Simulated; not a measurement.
HfTe₂ (P-3m1, No. 164, 3 atoms in the cell; start mp-32887)

The numbers are results of PBE-D3(BJ) (PAW), not measurements.

Cell: relaxed at this level.

For HfTe₂ (P-3m1, No. 164, 3 atoms in the cell; start mp-32887), the interlayer binding energy comes out as 32.1 meV/Å² and the layer repeat distance is 6.568 Å.

Note: the relaxation could not lower the start's symmetry, so the cell can be a saddle point above a distorted one.

Spin–orbit coupling is not included.

Static lattice: no zero-point or thermal effects.

The result took roughly 2.8 core-minutes.

A start named mp-… is a Materials Project structure, which need not be a measured phase.

The program is a quantum-chemistry and plane-wave code.
